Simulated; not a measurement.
# Na2Te: energy against strain

Na2Te (antifluorite, Fm-3m, 31.705 Å³/atom and stress up to 0.01 GPa in the relaxed cell) under an equal strain ε in the (001) plane with the normal axis free, as in a coherent film. PBEsol in a plane-wave DFT program (PAW, default set), 420 eV, 8×8×8 Γ-centred mesh, Fermi-Dirac smearing 0.05 eV; ions are relaxed, or left where forces stay under 0.02 eV/Å, within the symmetry of each cell.

Here s stands for strain and y for E less E0.

| strain (%) | E less E0 (meV/atom) |
|---|---|
| -1.50 | 1.72 |
| -1.00 | 0.77 |
| -0.50 | 0.19 |
| 0.00 | 0.00 |
| 0.50 | 0.18 |
| 1.00 | 0.71 |
| 1.50 | 1.61 |
| 3.00 | ? |

Taking a parabola for y over the 7 complete rows: Least squares gives y = 0.000 - 0.0329·s + 0.7400·s². Residuals (row less fit): 0.006, -0.003, -0.011, 0.000, 0.011, 0.003, -0.006; standard error 0.009 (degrees of freedom: 4). The quadratic coefficient over the volume, 0.7400 meV × 10⁴ × 0.1602 / 31.705 Å³, is the biaxial elastic modulus of this plane = 37.4 ± 0.2 GPa (± standard error of the fit, which holds the terms cut off).

Q: What does the fit predict for y at s = 3.00, and how far is the calculated value from it?

A: y = 0.000 - 0.0329 × 3.0 + 0.7400 × 3.0² = 6.561 meV/atom. The calculation gives 6.40 meV/atom, 0.161 meV/atom below the prediction (2.5 % of the range of y in the table). The row lies outside the fitted rows, so this is an extrapolation. From the scatter of the fitted rows alone, a prediction at this place has a standard error of 0.035 meV/atom, so the miss is 4.6 times that.

A polynomial of degree 3 through the 12 other runs of the series gives 6.40 there, so most of the miss is curvature that the fit leaves out. The start is a measured cell from the literature; how it stands against other phases or cation orders wasn't checked. Spin-orbit coupling is left out, which can shift these values for the heavy elements here. Rows are the converged runs of the series near zero and its far end, less any whose ions stayed unrelaxed beside relaxed ones; series whose fitted rows scatter by over a few per cent of the range, as at a crossing or softening among them, aren't shown in this form. Most that stay on the fit to the last digits aren't either.
